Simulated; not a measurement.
Structures of equal composition on the (111)B surface of zinc-blende GaAs (As plane on top): 2x2 Mg adatom at H3; 2x2 Mg adatom at T4. The slabs share one bottom face, and each structure is named by its start. These are constructed structures in small cells; real faces may alloy, dewet or reconstruct in larger ones, and not all known structures of the face are among them. Slabs of about 14 Å with all that they carry, Fermi-Dirac smearing of 0.025 eV. Bottom of the slabs: H caps. Relaxed from the named starts with such symmetry as they have, on meshes of like density; energies extrapolated to zero smearing; no spin-orbit coupling, no U. Spin-polarised runs, if any, are marked in brackets, and their order is one that fits the cell; the others ran without spin. Where a second, spin-polarised start was run, the lower counts.

Host crystal: zinc-blende GaAs, with a band gap (PBE, scalar-relativistic without spin-orbit coupling).

Level of theory: PBE (plane waves to 420 eV, PAW).

Rank these by energy per 1x1 cell (lowest first), as PBE gives it.

2x2 Mg adatom at H3 (0.000 eV [spin, 0.6 μB a cell], no gap over 0.04 eV on the mesh), 2x2 Mg adatom at T4 (0.019 eV [spin start, no net moment], no gap over 0.04 eV on the mesh)
